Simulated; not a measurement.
System: cubic perovskite RbCaF3 (cubic form, which distorts at low temperature). Method: PBEsol (PAW).

Settings: plane-wave cutoff 520 eV, 8×8×8 k mesh, Fermi–Dirac smearing 0.01 eV, scalar-relativistic PAW data made under PBE.

Properties against volume:

```json
[
 {"V (Å³/atom)": "16.416", "P (GPa)": "3.77", "direct gap at Γ (eV)": "6.932", "smallest gap on the k mesh (eV)": "6.846"},
 {"V (Å³/atom)": "16.766", "P (GPa)": "2.37", "direct gap at Γ (eV)": "6.833", "smallest gap on the k mesh (eV)": "6.730"},
 {"V (Å³/atom)": "17.115", "P (GPa)": "1.12", "direct gap at Γ (eV)": "6.738", "smallest gap on the k mesh (eV)": "6.620"},
 {"V (Å³/atom)": "17.464", "P (GPa)": "0.00", "direct gap at Γ (eV)": "6.645", "smallest gap on the k mesh (eV)": "6.515"},
 {"V (Å³/atom)": "17.814", "P (GPa)": "-1.00", "direct gap at Γ (eV)": "6.555", "smallest gap on the k mesh (eV)": "6.415"},
 {"V (Å³/atom)": "18.163", "P (GPa)": "-1.89", "direct gap at Γ (eV)": "6.468", "smallest gap on the k mesh (eV)": "6.319"},
 {"V (Å³/atom)": "18.512", "P (GPa)": "-2.68", "direct gap at Γ (eV)": "6.384", "smallest gap on the k mesh (eV)": "6.227"}
]
```

The fundamental gap (6.52 eV at the equilibrium volume, with added k points) lies elsewhere than Γ–Γ.

Note: the relaxation could not lower the start's symmetry, so the cell can be a saddle point above a distorted one.

Spin–orbit coupling is not included.
